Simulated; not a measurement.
# InN, response to strain

The parent structure is InN in the wurtzite structure (space group P6_3mc, No. 186; a = 3.5805 Å, c = 5.7878 Å). Axes: x lies along a and z along c of the hexagonal cell.

Strains are applied to the cell and any free atomic positions relax; under biaxial strain the out-of-plane vector relaxes too.

All numbers come from plane-wave PAW DFT at the PBE level (unnamed code 420 eV), no spin-orbit coupling.

Notes on the quantities. pressure: mean of the normal stresses, compression positive.

```tsv
change	volume per atom	pressure
base	16.06 Å³	0.0 GPa
biaxial strain −0.79 %, plane normal [001], relaxed out of plane	15.90 Å³	1.3 GPa
isotropic strain −1.37 %	15.41 Å³	5.6 GPa
isotropic strain +0.52 %	16.32 Å³	[?]
```

Problem. Some entries are withheld; estimate them.

Solution. 
- isotropic strain +0.52 %, pressure: -1.8 GPa

The mesh was chosen for an insulator and is coarse for the gapless case. Stability against distortions was not tested. The final runs are not spin-polarised.
